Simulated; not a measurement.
Start of a relaxation of Pt 18R (hccchc) (a stacking that need not occur in nature):

```xyz
18
Lattice="2.8086 0.0000 0.0000 -1.4043 2.4324 0.0000 0.0000 0.0000 41.2785" Properties=species:S:1:pos:R:3 pbc="T T T"
Pt     0.0000     0.0000     0.0000
Pt     0.0000     3.2431     2.2932
Pt     0.0000     1.6216     4.5865
Pt     0.0000     0.0000     6.8797
Pt     0.0000     3.2431     9.1730
Pt     0.0000     0.0000    11.4662
Pt     0.0000     1.6216    13.7595
Pt     0.0000     0.0000    16.0527
Pt     0.0000     3.2431    18.3460
Pt     0.0000     1.6216    20.6393
Pt     0.0000     0.0000    22.9325
Pt     0.0000     1.6216    25.2257
Pt     0.0000     3.2431    27.5190
Pt     0.0000     1.6216    29.8122
Pt     0.0000     0.0000    32.1055
Pt     0.0000     3.2431    34.3987
Pt     0.0000     1.6216    36.6920
Pt     0.0000     3.2431    38.9853
```

These are PBE (plane waves to 420 eV, PAW) values and carry that method's errors. Scalar-relativistic, without spin–orbit coupling. Its k-point mesh 27×27×3, Fermi–Dirac width 0.1 eV.

Held fixed: nothing of the cell; free forces relaxed under 0.01 eV/Å.

### Question
What does it relax into, and how much energy is released?

### Answer
The energy falls by 0.028 eV, and the end has space group R-3m, which the start had and the run cannot lower.

```xyz
18
Lattice="2.7966 0.0000 0.0000 -1.3983 2.4219 0.0000 0.0000 0.0000 41.7073" Properties=species:S:1:pos:R:3 pbc="T T T"
Pt     0.0000     0.0000     0.0079
Pt     0.0000     3.2292     2.3358
Pt     0.0000     1.6146     4.6341
Pt     0.0000     0.0000     6.9325
Pt     0.0000     3.2292     9.2604
Pt     0.0000     0.0000    11.5854
Pt     0.0000     1.6146    13.9104
Pt     0.0000     0.0000    16.2382
Pt     0.0000     3.2292    18.5366
Pt     0.0000     1.6146    20.8350
Pt     0.0000     0.0000    23.1628
Pt     0.0000     1.6146    25.4878
Pt     0.0000     3.2292    27.8128
Pt     0.0000     1.6146    30.1406
Pt     0.0000     0.0000    32.4390
Pt     0.0000     3.2292    34.7374
Pt     0.0000     1.6146    37.0653
Pt     0.0000     3.2292    39.3903
```
